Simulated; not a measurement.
Start of a relaxation of fcc Pt (1 1 1) on corundum (0 0 1), two O vacancies in the substrate, one in the second O layer from each interface (film strained to the substrate, started from cuts of the bulks and a machine-learned relaxation), prepared with a machine-learned potential:

```xyz
82
Lattice="8.3290 0.0000 -0.0170 0.0000 4.8088 0.0188 -0.3972 1.0979 24.1471" Properties=species:S:1:pos:R:3 pbc="T T T"
Al     4.2110     2.0699     2.9067
Al     0.1150     4.7697     3.0419
Al     2.7882     4.6239     1.2330
Al     7.0740     2.3061     1.1298
Al     5.7674     4.6064     2.6060
Al     1.4351     2.3340     2.8255
Al     2.5982     4.9055     5.1105
Al     6.8941     2.3706     4.9038
O      1.4625     0.7084     2.0627
O      5.5673     2.9574     2.0235
O      4.2548     0.5383     2.0232
O      0.0609     3.2040     2.0612
O      0.1194     1.6236     4.2109
O      6.6699     4.0284     4.1697
O      2.7069     1.6545     4.1964
O      5.4679     1.3868     4.1940
O      1.3664     3.8943     4.2236
O      7.1279     0.6917     1.9709
O      2.9152     3.0421     2.0978
Al     2.7594     4.8177     7.7098
Al     6.9331     2.4325     7.6731
Al     5.6113     4.8633     5.5376
Al     1.3278     2.4538     5.4683
Al     4.1330     2.4111     7.1999
Al    -0.0275     4.8345     7.2089
Al     5.4550     4.7918     9.3465
Al     1.4087     2.3851     9.4373
O      4.0346     0.7090     6.3348
O      8.1639     3.1797     6.3492
O      2.7586     3.3731     6.3217
O      6.9358     0.9762     6.3620
O      2.9000     1.6647     8.5270
O      7.0321     4.1327     8.5403
O      5.4606     1.6834     8.5311
O      1.2639     4.0432     8.4980
O      4.1295     3.8670     8.5107
O     -0.0243     1.4682     8.5760
O      1.4709     0.7972     6.4007
O      5.6041     3.1631     6.3365
Al     5.3292     5.0296    12.2537
Al     1.3246     2.5096    12.0922
Al     4.1752     2.4759     9.9705
Al     0.1415     4.7421     9.8105
Al     2.6384     4.8796    11.8765
Al     6.8876     2.7612    11.9641
Al     4.0345     2.5346    13.7222
Al    -0.0351     5.0280    13.7184
O      2.6244     3.2190    10.6873
O      5.6040     3.4636    10.6780
O      1.3744     0.9424    10.6766
O      1.3026     4.1340    12.8562
O      5.5308     1.8693    12.8349
O      3.9720     4.1517    12.9016
O     -0.1489     1.8065    12.8263
O      2.7115     1.6379    12.8224
O      6.8520     4.3089    12.8082
O      4.4012     0.8151    10.6938
O      0.0424     3.1796    10.7024
Pt    -0.0544     2.9515    16.0769
Pt     5.4764     2.9526    15.9780
Pt     6.9132     5.3481    15.9863
Pt     2.7399     2.9458    15.9977
Pt     4.1172     5.3730    16.0502
Pt     1.3065     5.3507    15.9981
Pt    -0.0389     1.3094    18.3581
Pt     5.5196     1.3350    18.3149
Pt     6.8934     3.7330    18.3348
Pt     2.7269     1.3287    18.3261
Pt     4.1227     3.7315    18.3307
Pt     1.3506     3.7298    18.3590
Pt    -0.0374     4.4891    20.7139
Pt     5.5102     4.5056    20.6673
Pt     6.8983     2.0970    20.6702
Pt     2.7229     4.5089    20.6861
Pt     4.1235     2.1091    20.6513
Pt     1.3416     2.0806    20.6990
Pt    -0.0719     2.8880    23.0344
Pt     5.5207     2.8882    23.0038
Pt     6.8902     5.2649    22.9912
Pt     2.7287     2.8739    22.9697
Pt     4.1060     5.2974    22.9761
Pt     1.3686     5.2932    23.0896
```

Method: PBE (plane waves to 420 eV, PAW). No spin–orbit coupling; the runs are not spin-polarised. Its k-point mesh 3×6×1, Fermi–Dirac width 0.05 eV.

Held fixed: cell quantities a, b, gamma; free forces relaxed under 0.04 eV/Å.

Problem. What does it relax into, and how much energy is released?

Solution. The energy falls by 0.459 eV, and the end has space group P1.

```xyz
82
Lattice="8.3285 0.0007 -0.0899 0.0003 4.8083 0.0704 -0.6083 1.3568 24.2055" Properties=species:S:1:pos:R:3 pbc="T T T"
Al     4.0935     2.3058     2.8859
Al     0.0209     5.0220     3.0257
Al     2.6689     4.8742     1.2197
Al     6.9305     2.5581     1.1022
Al     5.6364     4.8279     2.5808
Al     1.3127     2.5623     2.8350
Al     2.4084     5.1524     5.1739
Al     6.7588     2.6069     4.8753
O      1.3322     0.9707     1.9738
O      5.4330     3.1944     1.9405
O      4.0857     0.7346     2.0870
O     -0.0920     3.4315     2.1063
O     -0.0199     1.8572     4.2136
O      6.4104     4.2557     4.1688
O      2.5567     1.8822     4.1931
O      5.3135     1.6739     4.1880
O      1.2217     4.1439     4.2430
O      6.9755     0.9485     1.9147
O      2.7880     3.3171     2.1451
Al     2.6569     5.0320     7.7618
Al     6.8121     2.6496     7.6611
Al     5.4896     5.1111     5.5793
Al     1.1881     2.6903     5.4797
Al     4.0202     2.6234     7.1986
Al    -0.1544     5.0492     7.2587
Al     5.3418     4.9704     9.3465
Al     1.3146     2.5821     9.4730
O      3.8954     0.9256     6.2994
O      8.0379     3.4087     6.3131
O      2.6368     3.5955     6.3181
O      6.8248     1.2084     6.3078
O      2.7923     1.8647     8.5456
O      6.9367     4.3476     8.5539
O      5.3539     1.8614     8.4859
O      1.1725     4.2362     8.5266
O      4.0070     4.0644     8.5456
O     -0.1336     1.6751     8.6295
O      1.3310     1.0351     6.4241
O      5.4769     3.4095     6.3639
Al     5.1988     5.2694    12.3445
Al     1.1969     2.7200    12.1215
Al     4.0721     2.6686     9.9863
Al     0.0968     4.9273     9.8473
Al     2.4831     5.0692    12.0038
Al     6.7456     2.9793    11.9654
Al     3.9049     2.7308    13.7617
Al    -0.1737     5.2267    13.8055
O      2.5253     3.4171    10.7387
O      5.5222     3.6003    10.6567
O      1.2788     1.1328    10.7098
O      1.1550     4.3211    12.9562
O      5.3927     2.1018    12.8857
O      3.8640     4.3454    12.9578
O     -0.2749     1.9875    12.8411
O      2.6019     1.8489    12.8497
O      6.7547     4.5566    12.7475
O      4.4200     1.0170    10.6830
O     -0.0549     3.3838    10.7523
Pt    -0.0955     2.8492    16.0919
Pt     5.4510     2.8525    15.9724
Pt     6.8531     5.2553    15.9616
Pt     2.6806     2.8543    16.0109
Pt     4.0692     5.2573    16.0825
Pt     1.2832     5.2606    16.0475
Pt    -0.0744     1.1825    18.3985
Pt     5.4864     1.1894    18.3273
Pt     6.8607     3.5983    18.3409
Pt     2.6951     1.1867    18.3670
Pt     4.0924     3.5848    18.3896
Pt     1.3185     3.5936    18.4202
Pt    -0.0644     4.3771    20.7796
Pt     5.4901     4.3696    20.6930
Pt     6.8706     1.9627    20.6502
Pt     2.7025     4.3584    20.7453
Pt     4.0931     1.9706    20.6983
Pt     1.3278     1.9575    20.7207
Pt    -0.0639     2.7445    23.0633
Pt     5.4851     2.7459    23.0565
Pt     6.8688     5.1410    23.0927
Pt     2.7055     2.7352    23.1338
Pt     4.0935     5.1443    23.0531
Pt     1.3258     5.1520    23.1847
```
